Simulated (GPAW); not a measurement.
Worked example: self-consistent single point of AgBr (Fm-3m, 2 atoms in the cell) in GPAW.

Method of the run: LDA (Perdew-Wang 92), GPAW PAW datasets LDA (gpaw-data 1.0.1) (plane waves; GPAW).

```yaml
crystal:
  lattice:
    - [0.00000, 2.88500, 2.88500]
    - [2.88500, 0.00000, 2.88500]
    - [2.88500, 2.88500, 0.00000]
  atoms:
    - { symbol: Ag, position: [0.00000, 0.00000, 0.00000] }
    - { symbol: Br, position: [0.50000, 0.50000, 0.50000] }
```

Reference input (self-consistent single point, DFT PBE, plane waves, GPAW PAW datasets PBE (gpaw-data 1.0.1)): mode = pw; ecut = 600 eV; xc = PBE; kpts = 10 10 10; mesh shift (steps) = 0 0 0; occupations.name = fermi-dirac; occupations.width = 0.05 eV; nbands = -6; convergence.density = 1e-05 e/electron; convergence.energy = 1e-05 eV/electron; convergence.bands = -4; symmetry.symmorphic = false. This run's input differs from it in these lines:

```diff
@@ -13,3 +13,3 @@
 calc = GPAW(mode=PW(600),
-            xc='PBE',
+            xc='LDA',
             kpts={'size': (10, 10, 10), 'gamma': True},
```

Its files differ too (potentials: GPAW PAW datasets LDA (gpaw-data 1.0.1)).

The program printed (abridged):

```
     iter     time        total  log10-change:
                         energy   eigst   dens
iter:   1 --:--:--    -6.550697   +0.26
iter:   2 --:--:--    -6.529980   -1.54  -1.69
iter:   3 --:--:--    -6.467503   -1.97  -1.72
iter:   4 --:--:--    -6.462521   -3.67  -2.00
iter:   5 --:--:--    -6.471705   -2.52  -2.01
iter:   6 --:--:--    -6.459618   -3.93  -2.39
iter:   7 --:--:--    -6.454149   -3.89  -2.59
iter:   8 --:--:--    -6.452280   -3.70  -2.86
iter:   9 --:--:--    -6.452199   -5.85  -3.38
iter:  10 --:--:--    -6.452194c  -5.69  -3.51
iter:  11 --:--:--    -6.452215c  -5.90  -3.53
iter:  12 --:--:--    -6.452189c  -5.78  -3.79
iter:  13 --:--:--    -6.452189c  -7.99c -4.59
iter:  14 --:--:--    -6.452189c  -8.17c -4.67
iter:  15 --:--:--    -6.452189c  -9.42c -4.94
iter:  16 --:--:--    -6.452189c  -9.51c -4.99
iter:  17 --:--:--    -6.452189c  -9.48c -5.40c
Converged after 17 iterations.

Dipole moment: (-0.000000, -0.000000, -0.000000) |e|*Ang

Energy contributions relative to reference atoms: (reference = -215277.076642)

Kinetic:         +4.897084
Potential:       -5.199077
External:        +0.000000
XC:              -6.159078
Entropy (-ST):   -0.000128
Local:           +0.008945
SIC:             +0.000000
--------------------------
Free energy:     -6.452253
Extrapolated:    -6.452189

Showing only first 2 kpts
 Kpt  Band  Eigenvalues  Occupancy
  0    10      1.74887    2.00000
  0    11      1.74887    2.00000
  0    12      4.01774    0.24443
  0    13     13.50315    0.00000

  1    10      1.80878    2.00000
  1    11      1.87436    2.00000
  1    12      4.87794    0.00000
  1    13     12.64126    0.00000

Fermi level: 3.91916

Gap: 0.369 eV
Transition (v -> c):
   [... lines left out ...]
Direct/indirect transitions are different
Direct gap: 2.269 eV
Transition at: (s=0, k=0, n=11, [0.00, 0.00, 0.00])
Energy (eV): -6.452189

Forces in eV/Ang:
  0 Ag    0.00000    0.00000    0.00000
  1 Br    0.00000   -0.00000   -0.00000

Stress tensor:
     0.028706    -0.000000    -0.000000
    -0.000000     0.028706    -0.000000
    -0.000000    -0.000000     0.028706
Stress (GPa, Voigt): [ 4.5992  4.5992  4.5992 -0.     -0.     -0.    ]
```

The run converged in 17 iterations. GPAW prints stress with tension positive. Against the reference run the pressure goes from 1.73 to -4.60 GPa and the indirect gap on the mesh from 0.66 to 0.37 eV.

The starting cell has typed, rounded lattice constants, without a prior relaxation at this level. With a pressure of about -5 GPa the cell is away from its equilibrium volume at this level. The lowest conduction level, at Γ, holds an occupancy of 0.24 only because the Fermi-Dirac smearing of 0.05 eV reaches across the small gap. The bands don't overlap on this mesh, so this filling does not make the compound a metal.
